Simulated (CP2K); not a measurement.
**Worked example: self-consistent single point of BaS₃ (P-42_1m, 8 atoms in the cell) in CP2K**

Computed with PBEsol, GPW, DZVP-MOLOPT-SR-GTH basis, GTH-PBE potentials (GTH_POTENTIALS) (CP2K 2026.2).

This input was run:

```
&GLOBAL
  PROJECT scf
  RUN_TYPE ENERGY_FORCE
  PRINT_LEVEL MEDIUM
&END GLOBAL
&FORCE_EVAL
  METHOD Quickstep
  STRESS_TENSOR ANALYTICAL
  &DFT
    BASIS_SET_FILE_NAME BASIS_MOLOPT
    POTENTIAL_FILE_NAME GTH_POTENTIALS
    &QS
      METHOD GPW
      EPS_DEFAULT 1E-10
    &END QS
    &MGRID
      CUTOFF 500
      REL_CUTOFF 50
      NGRIDS 5
    &END MGRID
    &SCF
      SCF_GUESS ATOMIC
      EPS_SCF 1E-6
      MAX_SCF 100
      ADDED_MOS 10
      &DIAGONALIZATION
        ALGORITHM STANDARD
      &END DIAGONALIZATION
      &MIXING
        METHOD BROYDEN_MIXING
        ALPHA 0.4
        NBUFFER 10
        BETA 1
      &END MIXING
      &SMEAR ON
        METHOD FERMI_DIRAC
        ELECTRONIC_TEMPERATURE [K] 580.23
      &END SMEAR
    &END SCF
    &KPOINTS
      SCHEME MONKHORST-PACK 3 3 5
    &END KPOINTS
    &XC
      &XC_FUNCTIONAL
        &PBE
          PARAMETRIZATION PBESOL
        &END PBE
      &END XC_FUNCTIONAL
    &END XC
    &PRINT
      &MO
        EIGENVALUES T
        OCCUPATION_NUMBERS T
        NDIGITS 8
        FILENAME mo
        &EACH
          QS_SCF 0
        &END EACH
        ADD_LAST NUMERIC
      &END MO
      &MULLIKEN ON
      &END MULLIKEN
    &END PRINT
  &END DFT
  &SUBSYS
    &CELL
      A 6.95196000 0.00000000 0.00000000
      B 0.00000000 6.95196000 0.00000000
      C 0.00000000 0.00000000 4.21601000
      PERIODIC XYZ
    &END CELL
    &COORD
      Ba       3.47598000     3.47598000     0.00000000
      Ba       0.00000000     0.00000000     0.00000000
      S        4.71259464     5.71534536     2.00340579
      S        5.71534536     2.23936536     2.21260421
      S        2.23936536     1.23661464     2.00340579
      S        1.23661464     4.71259464     2.21260421
      S        3.47598000     0.00000000     0.89172828
      S        0.00000000     3.47598000     3.32428172
    &END COORD
    &KIND Ba
      BASIS_SET DZVP-MOLOPT-SR-GTH-q10
      POTENTIAL GTH-PBE-q10
    &END KIND
    &KIND S
      BASIS_SET DZVP-MOLOPT-SR-GTH-q6
      POTENTIAL GTH-PBE-q6
    &END KIND
  &END SUBSYS
  &PRINT
    &FORCES ON
    &END FORCES
    &STRESS_TENSOR ON
    &END STRESS_TENSOR
  &END PRINT
&END FORCE_EVAL
```

The program printed (abridged):

```
 GLOBAL| Method name                                                        CP2K
 GLOBAL| Project name                                                        scf
 GLOBAL| Run type                                                   ENERGY_FORCE

 CELL| Volume [angstrom^3]:                                           203.758700
 CELL| Vector a [angstrom]:       6.952     0.000     0.000   |a| =     6.951960
 CELL| Vector b [angstrom]:       0.000     6.952     0.000   |b| =     6.951960
 CELL| Vector c [angstrom]:       0.000     0.000     4.216   |c| =     4.216010
 CELL| Angle (b,c), alpha [degree]:                                    90.000000
 CELL| Angle (a,c), beta  [degree]:                                    90.000000
 CELL| Angle (a,b), gamma [degree]:                                    90.000000
 CELL| Numerically orthorhombic:                                             YES
 CELL| Periodicity                                                           XYZ

 DFT| Spin restricted Kohn-Sham (RKS) calculation                            RKS
 DFT| Multiplicity                                                             1
 DFT| Number of spin states                                                    1
 DFT| Charge                                                                   0
 DFT| XC density smoothing                                                  NONE
 DFT| XC derivatives                                                          PW

 QS| Method:                                                                 GPW
 QS| Density plane wave grid type                        NON-SPHERICAL FULLSPACE
 QS| Number of grid levels:                                                    5
 QS| Density cutoff [a.u.]:                                                250.0
 QS| Multi grid cutoff [a.u.]: 1) grid level                               250.0
   [... lines left out ...]
 BRILLOUIN| Wavefunction type                                            COMPLEX
 BRILLOUIN| List of Kpoints [2 Pi/Bohr]                                       23
 BRILLOUIN| Number           Weight            X              Y              Z
 BRILLOUIN|     1           0.04444       -0.33333       -0.33333       -0.40000
 BRILLOUIN|     2           0.04444       -0.33333       -0.33333       -0.20000
 BRILLOUIN|     3           0.04444       -0.33333       -0.33333        0.00000
   [... 20 lines left out ...]
 *******************************************************************************

 Extrapolation method: initial_guess

 Re-scaling the density matrix to get the right number of electrons
                  # Electrons              Trace(P)               Scaling factor
                           56                56.000                        1.000

 Number of electrons:                                                         56
 Number of occupied orbitals:                                                 28
 Number of molecular orbitals:                                                38

 Number of orbital functions:                                                106
 Number of independent orbital functions:                                    106
 SCF WAVEFUNCTION OPTIMIZATION

  Step     Update method      Time    Convergence         Total energy    Change
     1 NoMix/Diag. 0.40E+00      -     1.79615302      -112.8659475579 -1.13E+02
     2 Broy./Diag. 0.40E+00      -     0.04410540      -112.2648796699  6.01E-01
     3 Broy./Diag. 0.40E+00      -     0.04183023      -112.2053717456  5.95E-02
     4 Broy./Diag. 0.40E+00      -     0.00741428      -112.2092806431 -3.91E-03
     5 Broy./Diag. 0.40E+00      -     0.00122785      -112.2224423268 -1.32E-02
     6 Broy./Diag. 0.40E+00      -     0.00207604      -112.2475627182 -2.51E-02
     7 Broy./Diag. 0.40E+00      -     0.00052031      -112.2568353545 -9.27E-03
     8 Broy./Diag. 0.40E+00      -     0.00021392      -112.2601047694 -3.27E-03
     9 Broy./Diag. 0.40E+00      -     0.00007672      -112.2596475396  4.57E-04
    10 Broy./Diag. 0.40E+00      -     0.00001236      -112.2591581867  4.89E-04
    11 Broy./Diag. 0.40E+00      -     0.00001570      -112.2587977023  3.60E-04
    12 Broy./Diag. 0.40E+00      -     0.00000300      -112.2587751782  2.25E-05
    13 Broy./Diag. 0.40E+00      -     0.00000076      -112.2588190909 -4.39E-05
  *** SCF run converged in    13 steps ***

  Electronic density on regular grids:        -55.9999999996        0.0000000004
  Core density on regular grids:               55.9999999934       -0.0000000066
  Total charge density on r-space grids:       -0.0000000062
  Total charge density g-space grids:          -0.0000000062

  Overlap energy of the core charge distribution:               0.00000000158569
  Self energy of the core charge distribution:               -249.55687399255257
  Core Hamiltonian energy:                                     52.88206732693841
  Hartree energy:                                             105.25026770368247
  Exchange-correlation energy:                                -20.83428012010866
  Electronic entropic energy:                                  -0.00000001039669
  Fermi energy:                                                 0.22800775227459

  Total energy:                                              -112.25881909085116
  Total energy (extrapolated to T->0):                       -112.25881908565282

                     Mulliken Population Analysis

 #  Atom  Element  Kind  Atomic population                           Net charge
       1     Ba       1          9.245124                              0.754876
       2     Ba       1          9.245125                              0.754875
       3     S        2          6.350119                             -0.350119
       4     S        2          6.350118                             -0.350118
       5     S        2          6.350118                             -0.350118
       6     S        2          6.350118                             -0.350118
       7     S        2          6.054639                             -0.054639
       8     S        2          6.054639                             -0.054639
 # Total charge                             56.000000                  0.000000

 ENERGY| Total FORCE_EVAL ( QS ) energy [hartree]           -112.258823962971988

 FORCES| Atomic forces [hartree/bohr]
 FORCES|   Atom     x               y               z               |f|
 FORCES|      1  3.04556271E-09  2.21558718E-08  3.24425885E-08   3.94040563E-08
 FORCES|      2 -1.36735109E-09  1.51735271E-08 -4.71563859E-08   4.95563346E-08
 FORCES|      3  4.22137415E-03 -4.22130110E-03  3.13426466E-03   6.74262543E-03
 FORCES|      4 -4.22132421E-03 -4.22132786E-03 -3.13426141E-03   6.74260940E-03
 FORCES|      5 -4.22143200E-03  4.22131336E-03  3.13427659E-03   6.74267487E-03
 FORCES|      6  4.22138994E-03  4.22134697E-03 -3.13429553E-03   6.74267838E-03
 FORCES|      7  1.39688991E-08 -3.40970893E-08 -5.63193593E-03   5.63193593E-03
 FORCES|      8 -2.35950115E-08 -3.46572509E-08  5.63196625E-03   5.63196625E-03
 FORCES| Sum    -7.13139358E-11 -4.91748297E-11 -7.84265092E-11
 FORCES| Total atomic force                                       1.16852722E-10

 STRESS| Analytical stress tensor [bar]
 STRESS|                        x                   y                   z
 STRESS|      x       -9.43672473508E+03  -3.85431704510E-02  -1.18443844412E-03
 STRESS|      y       -3.85431704510E-02  -9.43662609247E+03  -3.96920435775E-04
 STRESS|      z       -1.18443844412E-03  -3.96920435775E-04  -1.33068850008E+04
 STRESS| 1/3 Trace                                            -1.07267452761E+04
```

The run converged in 13 iterations.

The starting cell comes from a database of computed structures (which also holds hypothetical and non-ambient phases and stackings), without a prior relaxation at this level. Values carry the incompleteness of an atom-centred basis. The potentials were made for another functional than the one used.
